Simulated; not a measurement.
A 244-atom cell of F interstitial in alpha quartz, charge 0, off equilibrium (a step of a relaxation). Method: PBE, PAW (plane waves to 420 eV). Γ-point k-points, spin-polarised from a moment of 1 μB. The relaxation began from the geometry relaxed at the charge before, with small random moves. Other starts of this defect can end lower.

```
244
Lattice="15.063 0.000 0.000 -7.532 13.045 0.000 0.000 0.000 16.529" Properties=species:S:1:pos:R:3 pbc="T T T"
Si    -1.180     2.066     1.844
Si     2.356     0.006     3.639
Si     1.292     2.255    -0.043
O     -1.056     3.207     3.001
O      0.259     1.806     1.136
O      1.468     1.135     4.401
O      0.871     3.678     4.801
O      3.256     0.689     2.463
O      2.762     2.510     0.597
Si    -1.214     2.082     7.360
Si     2.375     0.000     9.207
Si     1.322     2.293     5.532
O     -1.065     3.264     8.468
O      0.192     1.821     6.602
O      1.410     1.111     9.901
O      0.815     3.663    10.328
O      3.340     0.712     8.106
O      2.713     2.576     6.314
Si    -1.209     2.065    12.852
Si     2.362    -0.015    14.680
Si     1.304     2.279    11.030
O     -1.116     3.241    13.973
O      0.240     1.809    12.167
O      1.367     1.073    15.368
O      0.797     3.637    15.793
O      3.311     0.694    13.565
O      2.750     2.545    11.721
Si    -3.699     6.417     1.837
Si    -0.086     4.334     3.659
Si    -1.200     6.614    -0.004
O     -3.547     7.567     2.974
O     -2.264     6.134     1.132
O     -1.019     5.466     4.357
O     -1.630     8.001     4.793
O      0.839     4.975     2.483
O      0.247     6.871     0.692
Si    -3.688     6.440     7.319
Si    -0.108     4.363     9.187
Si    -1.167     6.616     5.498
O     -3.532     7.613     8.434
O     -2.266     6.133     6.598
O     -1.062     5.483     9.878
O     -1.641     8.040    10.274
O      0.865     5.045     8.072
O      0.252     6.885     6.243
Si    -3.701     6.462    12.847
Si    -0.151     4.343    14.677
Si    -1.181     6.659    10.999
O     -3.583     7.614    13.991
O     -2.265     6.208    12.128
O     -1.097     5.455    15.389
O     -1.685     8.004    15.838
O      0.792     5.044    13.550
O      0.258     6.911    11.710
Si    -6.258    10.783     1.842
Si    -2.611     8.681     3.692
Si    -3.731    10.996     0.020
O     -6.192    11.999     2.921
O     -4.808    10.532     1.147
O     -3.594     9.730     4.437
O     -4.296    12.238     4.735
O     -1.697     9.432     2.572
O     -2.304    11.293     0.747
Si    -6.222    10.774     7.356
Si    -2.591     8.730     9.144
Si    -3.744    10.938     5.514
O     -6.107    11.946     8.479
O     -4.772    10.476     6.688
O     -3.558     9.824     9.857
O     -4.228    12.345    10.344
O     -1.650     9.437     8.014
O     -2.303    11.290     6.188
Si    -6.223    10.729    12.841
Si    -2.627     8.712    14.714
Si    -3.719    10.956    11.016
O     -6.083    11.892    13.970
O     -4.790    10.441    12.129
O     -3.570     9.821    15.435
O     -4.217    12.365    15.823
O     -1.676     9.405    13.589
O     -2.289    11.236    11.735
Si     3.797     2.065     1.775
Si     7.615    -0.106     3.635
Si     6.314     2.289    -0.010
O      3.891     3.307     2.818
O      5.264     1.776     1.124
O      6.920     0.912     4.702
O      5.948     3.564     4.600
O      8.375     0.709     2.465
O      7.759     2.584     0.685
Si     3.784     2.132     7.453
Si     7.377     0.025     9.205
Si     5.975     2.109     5.361
O      3.841     3.295     8.595
O      5.296     2.007     6.865
O      6.448     1.144     9.921
O      5.820     3.682    10.364
O      8.352     0.717     8.091
O      7.630     2.607     6.311
Si     3.805     2.075    12.868
Si     7.407     0.026    14.679
Si     6.319     2.300    11.060
O      3.914     3.245    13.993
O      5.258     1.807    12.189
O      6.452     1.142    15.372
O      5.807     3.672    15.835
O      8.371     0.710    13.562
O      7.766     2.579    11.748
Si     1.330     6.365     1.798
Si     4.905     4.313     3.594
Si     3.828     6.646    -0.036
O      1.472     7.496     2.958
O      2.768     6.118     1.084
O      3.964     5.325     4.451
O      3.498     7.900     4.683
O      5.801     5.096     2.487
O      5.264     6.947     0.663
Si     1.338     6.429     7.364
Si     4.869     4.375     9.240
Si     3.878     6.554     5.502
O      1.465     7.595     8.493
O      2.772     6.189     6.640
O      3.953     5.527     9.922
O      3.302     8.044    10.404
O      5.834     5.021     8.093
O      5.309     6.833     6.215
Si     1.298     6.430    12.868
Si     4.891     4.351    14.675
Si     3.818     6.659    11.080
O      1.396     7.595    14.003
O      2.758     6.156    12.207
O      3.964     5.510    15.338
O      3.305     8.031    15.825
O      5.859     4.995    13.532
O      5.264     6.925    11.771
Si    -1.220    10.802     1.851
Si     2.425     8.590     3.681
Si     1.288    10.999     0.002
O     -1.048    11.974     2.985
O      0.216    10.536     1.141
O      1.448     9.516     4.587
O      1.163    12.101     4.490
O      3.243     9.431     2.555
O      2.724    11.277     0.709
Si    -1.223    10.845     7.318
Si     2.405     8.703     9.220
Si     1.399    10.853     5.502
O     -1.121    11.991     8.472
O      0.227    10.675     6.603
O      1.434     9.840     9.860
O      0.794    12.364    10.318
O      3.408     9.356     8.114
O      2.809    11.150     6.240
Si    -1.205    10.776    12.857
Si     2.351     8.712    14.697
Si     1.295    10.983    11.012
O     -1.071    11.959    13.968
O      0.227    10.496    12.138
O      1.403     9.823    15.412
O      0.804    12.377    15.822
O      3.287     9.407    13.562
O      2.735    11.258    11.715
Si     8.848     2.116     1.796
Si    12.448    -0.003     3.675
Si    11.385     2.308    -0.015
O      8.958     3.244     2.961
O     10.290     1.862     1.103
O     11.490     1.116     4.363
O     10.867     3.663     4.789
O     13.403     0.680     2.547
O     12.816     2.552     0.716
Si     8.812     2.091     7.375
Si    12.445    -0.004     9.198
Si    11.324     2.272     5.493
O      8.988     3.273     8.470
O     10.180     1.795     6.557
O     11.468     1.105     9.879
O     10.877     3.656    10.291
O     13.405     0.697     8.088
O     12.716     2.533     6.280
Si     8.849     2.096    12.864
Si    12.422    -0.001    14.686
Si    11.352     2.274    11.008
O      9.000     3.256    13.995
O     10.276     1.819    12.136
O     11.496     1.132    15.395
O     10.926     3.695    15.800
O     13.374     0.680    13.554
O     12.794     2.531    11.706
Si     6.324     6.462     1.799
Si     9.910     4.357     3.667
Si     8.861     6.643     0.002
O      6.455     7.621     2.933
O      7.771     6.167     1.115
O      8.957     5.459     4.386
O      8.300     7.984     4.839
O     10.855     5.042     2.536
O     10.293     6.914     0.719
Si     6.353     6.387     7.377
Si     9.946     4.387     9.182
Si     8.833     6.614     5.528
O      6.459     7.566     8.490
O      7.805     6.108     6.692
O      8.988     5.487     9.887
O      8.349     8.025    10.318
O     10.887     5.069     8.049
O     10.285     6.902     6.202
Si     6.345     6.399    12.869
Si     9.955     4.377    14.683
Si     8.845     6.649    11.023
O      6.481     7.524    14.034
O      7.776     6.148    12.141
O      9.001     5.482    15.398
O      8.379     8.032    15.838
O     10.883     5.070    13.537
O     10.283     6.931    11.722
Si     3.792    10.775     1.830
Si     7.404     8.704     3.684
Si     6.293    10.938    -0.015
O      3.976    11.934     2.954
O      5.210    10.457     1.103
O      6.446     9.821     4.377
O      5.828    12.354     4.835
O      8.384     9.404     2.592
O      7.726    11.192     0.698
Si     3.882    10.728     7.387
Si     7.390     8.700     9.190
Si     6.351    10.973     5.520
O      3.969    11.930     8.479
O      5.326    10.477     6.687
O      6.417     9.796     9.895
O      5.841    12.350    10.339
O      8.319     9.404     8.057
O      7.803    11.253     6.193
Si     3.795    10.780    12.856
Si     7.412     8.677    14.698
Si     6.315    10.959    11.034
O      3.917    11.950    13.981
O      5.239    10.495    12.164
O      6.433     9.783    15.376
O      5.819    12.328    15.815
O      8.342     9.353    13.547
O      7.763    11.212    11.721
F      4.676     1.438     4.578
```

### Question
Which atoms (counted from 1) feel the largest forces, and how much energy is released by the end of this relaxation?

### Answer

```json
[
 {"atom": "O87", "Fx": "0.45", "Fy": "0.36", "Fz": "0.43", "size (eV/Å)": "0.72"},
 {"atom": "O99", "Fx": "-0.09", "Fy": "-0.40", "Fz": "-0.57", "size (eV/Å)": "0.70"},
 {"atom": "Si172", "Fx": "-0.58", "Fy": "0.03", "Fz": "-0.38", "size (eV/Å)": "0.70"},
 {"atom": "Si93", "Fx": "0.39", "Fy": "-0.02", "Fz": "0.15", "size (eV/Å)": "0.42"},
 {"atom": "Si12", "Fx": "-0.02", "Fy": "0.06", "Fz": "-0.27", "size (eV/Å)": "0.28"},
 {"atom": "Si163", "Fx": "-0.10", "Fy": "-0.16", "Fz": "0.19", "size (eV/Å)": "0.27"}
]
```
Relaxation lowers the energy by 0.16 eV.
